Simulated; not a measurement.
Base system: MoS₂ in the 3R-MoS2 type structure (space group R3m, No. 160; a = 3.175 Å, c = 18.586 Å (hexagonal axes); layered, stacked along the Cartesian z axis).

Level of theory: r2SCAN+rVV10, without spin-orbit coupling, earlier PAW set.

Free-standing slabs (3 atom(s) a layer) normal to the stacking axis with 15 Å of vacuum; in-plane cell relaxed.

One change was made to it. Results:

The band gap goes up by 0.24 eV (1.02 eV → 1.26 eV); the electron mass (in plane) amounts to 0.44 mₑ (at K); the hole mass (in plane) is 1.1 mₑ (at Γ); the smallest direct gap drops by 0.04 eV, from 1.79 eV to 1.75 eV.

**Question.** What was done to the base?
A. 2 layers
B. 3 layers
C. 4 layers
D. 1 layer

**Answer.** A, 2 layers. For comparison, the band gap in the other runs: 4 layers gives 1.03 eV; 3 layers gives 1.11 eV; 1 layer gives 1.77 eV.

Masses are band curvatures over ±0.01 Å⁻¹ around the edge. Stability against distortions was not tested.
